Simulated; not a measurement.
**NiGe (0 0 1) on silicon (0 0 1), Sb on 2 of 4 substrate sites at each interface (film strained to the substrate, started from cuts of the bulks and a machine-learned relaxation)**

A periodic stack without vacuum, NiGe (0 0 1) on silicon (0 0 1), Sb on 2 of 4 substrate sites at each interface (film strained to the substrate, started from cuts of the bulks and a machine-learned relaxation): substrate slab Si44Sb4, film Ni24Ge24, surface cells [[0, -1], [4, 1]] and [[1, 0], [1, 3]], film strained by +1.5 and +4.6 %, outermost planes Si/Si and Ge/Ge as cut, which need not be the usual terminations and can put a slab off its formula.

The start was prepared with a machine-learned potential, and the result is one local minimum, with the in-plane cell held and forces under 0.04 eV/Å; the film can end far from its bulk form.

Level of theory: PBE (plane waves to 420 eV, PAW). Spin–orbit coupling is left out; the runs are not spin-polarised. Its k-point mesh 5×3×1, Fermi–Dirac width 0.05 eV.

```
Quantity                                                                                    Value
--------------------------------------------------------------------------------  ---------------
interface area                                                                            59.8 Å²
period                                                                                    29.18 Å
gaps between the outermost planes at the two interfaces                           1.78 and 1.78 Å
Ni–Sb contacts across the interfaces within 1.22 times the sum of covalent radii   4, mean 2.57 Å
Ge–Si contacts across the interfaces within 1.22 times the sum of covalent radii   2, mean 2.46 Å
Ni–Si contacts across the interfaces within 1.22 times the sum of covalent radii   2, mean 2.27 Å
hole barrier (PBE)                                                                        0.44 eV
electron barrier (PBE)                                                                    0.17 eV
```

```
CELL_PARAMETERS angstrom
      5.47003     0.00129     0.03279
      5.46992    10.93639    -0.30202
      1.07376    -0.89566    29.22553
ATOMIC_POSITIONS crystal
  Si 0.02626 0.94819 0.07217
  Si 0.26723 0.20771 0.08026
  Si 0.51560 0.44917 0.08080
  Si 0.79652 0.70866 0.07304
  Sb 0.01166 0.13011 0.02316
  Si 0.48327 0.29606 0.03483
  Sb 0.57281 0.59565 0.02428
  Si 0.05144 0.78147 0.02280
  Si 0.48974 0.96806 0.17142
  Si 0.73666 0.21693 0.16890
  Si 0.98197 0.47404 0.17330
  Si 0.24241 0.72284 0.16695
  Si 0.63510 0.07788 0.12236
  Si 0.88124 0.34191 0.12667
  Si 0.12034 0.58744 0.12419
  Si 0.39483 0.84186 0.11977
  Si 0.95199 0.98569 0.26392
  Si 0.19831 0.23486 0.26381
  Si 0.45053 0.48676 0.26362
  Si 0.70285 0.73579 0.26396
  Si 0.09225 0.10268 0.21666
  Si 0.34666 0.35134 0.21735
  Si 0.58503 0.60764 0.21723
  Si 0.85279 0.85088 0.21663
  Si 0.41618 0.00152 0.35787
  Si 0.65569 0.25327 0.35789
  Si 0.92340 0.49650 0.35729
  Si 0.16176 0.75283 0.35717
  Si 0.55642 0.11849 0.31061
  Si 0.80558 0.36836 0.31055
  Si 0.05792 0.61739 0.31089
  Si 0.31013 0.86931 0.31072
  Si 0.87337 0.02630 0.45217
  Si 0.11368 0.26231 0.45477
  Si 0.38817 0.51669 0.45033
  Si 0.62724 0.76225 0.44785
  Si 0.01870 0.13612 0.40311
  Si 0.26608 0.38130 0.40756
  Si 0.52647 0.63012 0.40122
  Si 0.77181 0.88725 0.40562
  Sb 0.49699 0.97400 0.55137
  Si 0.45707 0.32271 0.55176
  Sb 0.93586 0.50848 0.55026
  Si 0.02526 0.80808 0.53969
  Si 0.48229 0.15599 0.50238
  Si 0.71197 0.39552 0.50151
  Si 0.99289 0.65496 0.49372
  Si 0.24130 0.89647 0.49427
  Ni 0.70326 0.11817 0.72850
  Ni 0.35620 0.46798 0.72716
  Ni 0.02997 0.79177 0.72978
  Ni 0.51616 0.27954 0.62660
  Ni 0.20307 0.62137 0.65745
  Ni 0.88477 0.94396 0.65863
  Ni 0.03249 0.27799 0.63962
  Ni 0.70318 0.61605 0.62925
  Ni 0.37504 0.93964 0.63278
  Ni 0.18784 0.13578 0.74762
  Ni 0.86428 0.45842 0.74778
  Ni 0.52739 0.79543 0.75182
  Ge 0.93419 0.10394 0.62236
  Ge 0.59377 0.44862 0.62711
  Ge 0.24730 0.77474 0.61284
  Ge 0.32379 0.29960 0.76651
  Ge 0.97814 0.63327 0.76938
  Ge 0.64540 0.96425 0.76897
  Ge 0.79832 0.28905 0.71020
  Ge 0.51138 0.62650 0.71024
  Ge 0.18239 0.95480 0.71153
  Ge 0.42428 0.11566 0.66714
  Ge 0.07696 0.45375 0.66848
  Ge 0.74126 0.78375 0.67050
  Ni 0.62357 0.16025 0.91588
  Ni 0.30528 0.48280 0.91708
  Ni 0.99227 0.82461 0.94797
  Ni 0.47836 0.31242 0.84474
  Ni 0.15214 0.63619 0.84737
  Ni 0.80504 0.98603 0.84602
  Ni 0.98090 0.30878 0.82270
  Ni 0.64399 0.64577 0.82674
  Ni 0.32055 0.96837 0.82692
  Ni 0.13332 0.16449 0.94173
  Ni 0.80515 0.48812 0.94527
  Ni 0.47588 0.82617 0.93491
  Ge 0.86292 0.13996 0.80556
  Ge 0.53016 0.47093 0.80515
  Ge 0.18454 0.80457 0.80801
  Ge 0.26104 0.32941 0.96169
  Ge 0.91455 0.65556 0.94742
  Ge 0.57420 0.00020 0.95212
  Ge 0.76712 0.32043 0.90402
  Ge 0.43132 0.65043 0.90606
  Ge 0.08399 0.98845 0.90739
  Ge 0.32594 0.14939 0.86297
  Ge 0.99696 0.47769 0.86428
  Ge 0.71002 0.81513 0.86432
```
